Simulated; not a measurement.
# What isotropic strain +0.63 % does to HgTe

Start from HgTe in the zinc blende structure (space group F-43m, No. 216; a = 6.6507 Å).

Now apply this change: the cell is scaled by 1.0063 in all directions, atoms relaxed at fixed cell.

Method: PBE, PAW, 420 eV (spin-orbit coupling left out). Settings: 12×12×12 k-points, 0.05 eV Fermi–Dirac smearing.

- Shortest interatomic distance = 2.898 Å (base 2.880 Å)
- Energy relative to the base (free energy F) = +1.4 meV/atom
- Pressure = -0.6 GPa (base 0.0 GPa)
- Band gap = zero (base zero)

Final structure:

```yaml
crystal:
  lattice:
    - [0.00000, 3.34628, 3.34628]
    - [3.34628, 0.00000, 3.34628]
    - [3.34628, 3.34628, 0.00000]
  atoms:
    - { symbol: Te, position: [0.75000, 0.75000, 0.75000] }
    - { symbol: Hg, position: [0.00000, 0.00000, 0.00000] }
```

With Hg and Te present, leaving out spin-orbit coupling can change the band edges. Whether these cells are dynamically stable was not tested. The final runs are not spin-polarised. The zero gap is a property of the material: zinc blende HgTe is a semimetal with inverted bands, whose filled and empty states touch at Γ by symmetry. Isotropic strain keeps that symmetry.
